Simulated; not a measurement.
A structure of (SiC)4/(AlN)4 wurtzite (10-10) superlattice on SiC (SiC held in this type, which need not be the stable form) off equilibrium:

```
CELL_PARAMETERS angstrom
      3.09193     0.00000     0.00000
      0.00000     5.07423     0.00000
      0.00000     0.00000    21.57075
ATOMIC_POSITIONS crystal
  Si 0.00000 0.00000 0.00000
  C  0.00000 0.37600 0.00000
  Si 0.50000 0.50000 0.04138
  C  0.50000 0.87600 0.04138
  Si 0.50000 0.00000 0.12413
  C  0.50000 0.37600 0.12413
  Si 0.00000 0.50000 0.16551
  C  0.00000 0.87600 0.16551
  Si 0.00000 0.00000 0.24827
  C  0.00000 0.37600 0.24827
  Si 0.50000 0.50000 0.28965
  C  0.50000 0.87600 0.28965
  Si 0.50000 0.00000 0.37240
  C  0.50000 0.37600 0.37240
  Si 0.00000 0.50000 0.41378
  C  0.00000 0.87600 0.41378
  Al 0.00000 0.00000 0.49711
  N  0.00000 0.37600 0.49711
  Al 0.50000 0.50000 0.53907
  N  0.50000 0.87600 0.53907
  Al 0.50000 0.00000 0.62298
  N  0.50000 0.37600 0.62298
  Al 0.00000 0.50000 0.66494
  N  0.00000 0.87600 0.66494
  Al 0.00000 0.00000 0.74885
  N  0.00000 0.37600 0.74885
  Al 0.50000 0.50000 0.79080
  N  0.50000 0.87600 0.79080
  Al 0.50000 0.00000 0.87471
  N  0.50000 0.37600 0.87471
  Al 0.00000 0.50000 0.91667
  N  0.00000 0.87600 0.91667
```

The numbers are results of PBE (plane waves to 420 eV, PAW), not measurements. No spin–orbit coupling. Its k-point mesh 8×5×1, Fermi–Dirac width 0.01 eV.

What forces act on the atoms (eV/Å, in the order given), and what is the pressure?


```
atom     Fx      Fy      Fz
----  -----  ------  ------
Si1   0.000   0.356  -0.441
C2    0.000  -0.651   1.261
Si3   0.000  -0.505  -0.280
C4    0.000  -0.173  -0.619
Si5   0.000   0.217   0.132
C6    0.000   0.041   0.216
Si7   0.000  -0.048  -0.054
C8    0.000  -0.028  -0.164
Si9   0.000  -0.048   0.054
C10   0.000  -0.028   0.164
Si11  0.000   0.217  -0.132
C12   0.000   0.041  -0.216
Si13  0.000  -0.505   0.280
C14   0.000  -0.173   0.619
Si15  0.000   0.356   0.441
C16   0.000  -0.651  -1.261
Al17  0.000  -0.234   0.672
N18   0.000   0.665  -1.092
Al19  0.000   0.266   0.239
N20   0.000   0.201   0.655
Al21  0.000  -0.297  -0.199
N22   0.000   0.139  -0.279
Al23  0.000  -0.119   0.149
N24   0.000   0.171   0.229
Al25  0.000  -0.119  -0.149
N26   0.000   0.171  -0.229
Al27  0.000  -0.297   0.199
N28   0.000   0.139   0.279
Al29  0.000   0.266  -0.239
N30   0.000   0.201  -0.655
Al31  0.000  -0.234  -0.672
N32   0.000   0.665   1.092
```

Pressure: 0.20 GPa.
